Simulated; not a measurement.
## Thickness series in LiH

The parent structure is LiH in the rock salt structure (space group Fm-3m, No. 225; a = 4.007 Å). Axes: x, y, z lie along the cube axes.

Free-standing slabs (2 atom(s) a layer) normal to the z axis with 15 Å of vacuum; in-plane cell held at bulk.

The values are results of PBE (PAW, no spin-orbit coupling), not measurements.

Notes on the quantities. excess energy per area of both faces: slab less bulk energy over the cell's area: twice a surface energy; layer's space group: with vacuum.

```tsv
variant	excess energy per area of both faces	smallest direct gap	band gap	layer's space group	shortest interatomic distance
base	–	2.98 eV	2.98 eV	–	2.004 Å
1 layer	–	4.78 eV	1.53 eV	P4/mmm (No. 123)	2.004 Å
2 layers	0.65 J/m²	3.75 eV	2.28 eV	P4/nmm (No. 129)	1.950 Å
3 layers	0.65 J/m²	3.13 eV	2.25 eV	P4/mmm (No. 123)	1.947 Å
4 layers	0.64 J/m²	2.95 eV	2.35 eV	P4/nmm (No. 129)	1.951 Å
5 layers	0.64 J/m²	2.81 eV	2.36 eV	P4/mmm (No. 123)	1.952 Å
6 layers	0.64 J/m²	2.73 eV	2.38 eV	P4/nmm (No. 129)	1.952 Å
7 layers	0.64 J/m²	2.68 eV	2.39 eV	P4/mmm (No. 123)	1.952 Å
```

The excess energy carries the mismatch between the slab's and the bulk's meshes. Stability against distortions was not tested.
